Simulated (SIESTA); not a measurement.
# A short convergence ladder for the (110) slab of BP (cut from a parent of space group no. 216; 8 atoms in the cell)

```
BP
1.0
    4.56270     0.00000     0.00000
    0.00000     3.22632     0.00000
    0.00000     0.00000    18.83939
B P
4 4
Direct
  0.00000   0.75000   0.45719
  0.50000   0.25000   0.37156
  0.00000   0.75000   0.62844
  0.50000   0.25000   0.54281
  0.25000   0.75000   0.37156
  0.75000   0.25000   0.45719
  0.25000   0.75000   0.54281
  0.75000   0.25000   0.62844
```

Base method: GGA PBE, numerical atomic orbitals DZP, PseudoDojo PBE standard norm-conserving potentials (rewritten from UPF to PSML) run with SIESTA.

Base settings: XC.functional = GGA; XC.authors = PBE; potentials = PseudoDojo PBE standard; PAO.BasisSize = DZP; PAO.EnergyShift = 0.01 Ry; MeshCutoff = 300 Ry; kgrid.MonkhorstPack = 3 3 1; OccupationFunction = FD; ElectronicTemperature = 0.05 eV; MaxSCFIterations = 150.

**The vacuum**

The mesh stays at the base's, so the ladder's end is converged at best in this setting alone.

Only quantities that move along the ladder and can be compared are tabulated; forces are left out, as grid noise moves with the cell.

```tsv
vacuum between outermost atoms (Å)	free energy less the last step's (meV/atom)
3.0	-57.31
4.0	-12.15
5.0	-1.71
6.0	0.08
7.0	-0.01
8.0	0.00
10.0	0.00
12.0	0.00
14.0	0.00
17.0	0.00
20.0	0.01
25.0	0.00
30.0	0.00
```

Smallest vacuum between outermost atoms (Å) that holds the free energy within 1 meV/atom of the last step, with all finer ones: 6.0; the step before is off by 1.7 meV/atom.

On the base run: the starting cell has typed, rounded lattice constants, without a prior relaxation at this level. The slab is cut from that crystal, and its faces are unrelaxed. Its lattice was rescaled by up to half a per cent. Spin polarisation is off, though cut faces can carry moments; the slab shows no gap. Values carry the incompleteness of an atom-centred basis. In the base run, forces exceed 1 eV/Å. Without a gap this mesh is coarse (it stands for a supercell whose shortest in-plane vector is 10 Å).

Left out of this page: 1 run of the series outside the window shown, repeating another row's setting, or not comparable.
